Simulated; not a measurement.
Consider BaTiO3 (space group P4mm, No. 99).

```
BaTiO3
1.0
    3.97219     0.00000     0.00000
    0.00000     3.97219     0.00000
    0.00000     0.00000     4.11302
Ti Ba O
1 1 3
Direct
  0.50000   0.50000   0.45235
  0.00000   0.00000   0.93424
  0.50000   0.50000   0.89516
  0.50000   0.00000   0.41213
  0.00000   0.50000   0.41213
```

Cartesian axes are those of the cell as printed.

All numbers come from r2SCAN (PAW; 500 eV plane waves; no spin-orbit coupling).

Strains are applied to the cell and any free atomic positions relax; under biaxial strain the out-of-plane vector relaxes too.

One change was made to it. Results:

```json
[
 {"quantity": "band gap", "base": "2.23 eV", "after": "2.22 eV"},
 {"quantity": "pressure (mean of the normal stresses, compression positive)", "base": "0.0 kbar", "after": "-7.2 kbar"},
 {"quantity": "smallest direct gap", "base": "2.70 eV", "after": "2.69 eV"},
 {"quantity": "energy relative to the base (free energy F)", "base": "0 meV/atom", "after": "+0.2 meV/atom"}
]
```

Problem. Name the change that was made.
A) strain tensor (xx, yy, zz, yz, xz, xy) = (+0.12, −0.20, +0.56, −0.73, −0.37, +0.77) %
B) biaxial strain −0.56 %, plane normal [001], relaxed out of plane
C) uniaxial strain ε_yy = +4.80 %
D) uniaxial strain ε_xx = +0.43 %

Solution. D, uniaxial strain ε_xx = +0.43 %. For comparison, the pressure in the other runs: biaxial strain −0.56 %, plane normal [001], relaxed out of plane gives 10.7 kbar; strain tensor (xx, yy, zz, yz, xz, xy) = (+0.12, −0.20, +0.56, −0.73, −0.37, +0.77) % gives 4.9 kbar; uniaxial strain ε_yy = +4.80 % gives -65.1 kbar.

In the uniaxial and biaxial runs symmetry keeps the polar shifts of the atoms along z, while the general strain lets them turn. States with shifts along other axes may lie lower, above all at ε_yy = +4.80 %, where the y axis becomes the longest. No phonon test of stability was made. The final runs are not spin-polarised.
